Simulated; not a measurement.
# bcc Mo (1 1 0) on rock-salt MgO (1 1 0) (film strained to the substrate, faces as cut)

A periodic stack without vacuum, bcc Mo (1 1 0) on rock-salt MgO (1 1 0) (film strained to the substrate, faces as cut): substrate slab Mg10O10, film Mo10, surface cells [[0, -1], [1, -1]] and [[-2, -1], [-2, -2]], film strained by -4.8 and -4.8 %, faces MgO/MgO and Mo/Mo as cut (like faces can put a slab off its formula).

The start was prepared with a machine-learned potential, and the result is one local minimum, with the in-plane cell held and forces under 0.04 eV/Å; the film can end far from its bulk form.

Computed with PBE (plane waves to 420 eV, PAW). Spin–orbit coupling is left out; the runs are not spin-polarised; PBE gaps are too small against experiment. Its k-point mesh 13×7×1, Fermi–Dirac width 0.05 eV.

* **interface area**: 12.8 Å²
* **period**: 27.51 Å
* **gaps between the outermost planes at the two interfaces**: 2.13 and 2.13 Å
* **Mg–Mo contacts across the interfaces within 1.22 times the sum of covalent radii**: 8, mean 2.99 Å
* **Mo–O contacts across the interfaces within 1.22 times the sum of covalent radii**: 2, mean 2.13 Å
* **hole barrier (PBE)**: 2.87 eV
* **electron barrier (PBE)**: 1.59 eV

```xyz
30
Lattice="3.0078 0.0000 0.1354 3.0078 4.2536 0.1354 1.7692 0.0000 27.6167" Properties=species:S:1:pos:R:3 pbc="T T T"
Mg     1.3553    -0.1177     2.7159
Mg     2.9225     2.0087     1.3829
Mg     1.2192    -0.1171     5.7492
Mg     2.7897     2.0094     4.3332
Mg     1.0851    -0.1170     8.7580
Mg     2.6557     2.0099     7.3298
Mg     0.9511    -0.1174    11.7545
Mg     2.5215     2.0097    10.3386
Mg     0.8183    -0.1180    14.7049
Mg     2.3854     2.0091    13.3718
O      2.9224    -0.1180     1.3824
O      4.3618     2.0091     2.8851
O      2.7905    -0.1175     4.3194
O      4.2271     2.0096     5.8916
O      2.6559    -0.1171     7.3255
O      4.0926     2.0097     8.8976
O      2.5214    -0.1172    10.3315
O      3.9580     2.0094    11.9038
O      2.3867    -0.1176    13.3380
O      3.8261     2.0089    14.8407
Mo     5.2135     4.1344    17.4725
Mo     3.7291     2.0077    16.9696
Mo     5.1152     2.0071    19.6465
Mo     6.6197     4.1338    19.6986
Mo     5.0098     4.1337    21.9748
Mo     3.5079     2.0069    21.8650
Mo     4.9058     2.0070    24.2766
Mo     6.4103     4.1339    24.3287
Mo     4.7886     4.1345    26.8702
Mo     3.3042     2.0076    26.3673
```
